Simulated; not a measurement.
The slab is wurtzite AlN(10-10), 3x2 cell, 3 double layers, lowest double layer fixed; cell 9.3 x 10.0 Å; about 6 Å thick over the host's atoms, 24 atoms held. Computed with PBE-D3(BJ) (plane waves to 420 eV, PAW). Sampling: 1x1x1 k points. The slab states were run without spin polarisation. Results hold for this slab, coverage and mesh. Barriers come from a climbing-image nudged elastic band between relaxed ends, or a saddle search from its top (force threshold 0.05 eV/Å), without zero-point or thermal terms. The saddle order is not shown. The ends were relaxed from one prepared geometry each.

Step: CH4 dissociates at its C-H bond, C on Al and H on N (to an N site 1.8 Å from the first).

Start:

| atom | x (Å) | y (Å) | z (Å) |
|---|---|---|---|
| N(3) | 1.570 | 4.339 | 6.373 |
| Al(14) | 1.563 | 7.415 | 6.443 |
| N(27) | 4.659 | 4.339 | 6.373 |
| N(36) | 3.114 | 6.852 | 7.212 |
| Al(37) | 3.114 | 5.076 | 7.071 |
| Al(38) | 4.666 | 7.415 | 6.443 |
| C(a0) | 3.096 | 4.305 | 9.554 |
| H(a1) | 3.123 | 5.365 | 9.238 |
| H(a2) | 3.108 | 3.529 | 8.757 |
| H(a3) | 2.176 | 4.156 | 10.129 |
| H(a4) | 3.979 | 4.128 | 10.178 |

End:

```csv
atom,x (Å),y (Å),z (Å)
N(3),1.581,4.363,6.365
Al(14),1.520,7.409,6.397
N(27),4.647,4.363,6.366
N(36),3.114,6.838,7.215
Al(37),3.114,4.899,7.364
Al(38),4.708,7.409,6.397
C(a0),3.113,4.527,9.300
H(a1),3.114,7.123,8.201
H(a2),3.118,3.450,9.508
H(a3),2.228,4.958,9.798
H(a4),3.990,4.968,9.803
```

Question: Give the geometry at the top of the path.

Answer: 
| atom | x (Å) | y (Å) | z (Å) |
|---|---|---|---|
| N(3) | 1.56 | 4.34 | 6.36 |
| Al(14) | 1.56 | 7.42 | 6.44 |
| N(27) | 4.67 | 4.34 | 6.36 |
| N(36) | 3.11 | 6.84 | 7.22 |
| Al(37) | 3.11 | 4.99 | 7.12 |
| Al(38) | 4.67 | 7.42 | 6.44 |
| C(a0) | 3.11 | 4.97 | 9.27 |
| H(a1) | 3.11 | 6.10 | 8.47 |
| H(a2) | 3.11 | 3.87 | 9.08 |
| H(a3) | 2.21 | 5.17 | 9.87 |
| H(a4) | 4.01 | 5.17 | 9.87 |
It lies 0.65 eV over the start.
